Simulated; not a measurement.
Results of G0W0@PBEsol+SOC (hard PAW, contour deformation, complete-basis limit, spin–orbit shift from PBEsol) for Si (P6₃/mmc, No. 194, 4 atoms in the cell; start mp-165; another form than the element's usual one).

Settings: largest k mesh 12×12×4 (not extrapolated in the mesh).

Cell (relaxed with PBEsol):

Space group P6₃/mmc (No. 194); a = b = 3.830 Å, c = 6.315 Å, α = β = 90.00°, γ = 120.00°

```json
[
 {"atom": "Si", "site": "4f", "symmetry": "3m.", "x": "0.3333", "y": "0.6667", "z": "0.0626"}
]
```

**Question.** What does this level give for the band gap?

**Answer.** 
- band gap: 0.93 eV

Note: the correction to the complete basis was taken at k points off the band edges; spin–orbit coupling enters as the shift of the gap found with a semilocal functional.

Computed values are for the static lattice.

A start named mp-… is a Materials Project structure, which need not be a measured phase.

The program is a quantum-chemistry and plane-wave code.
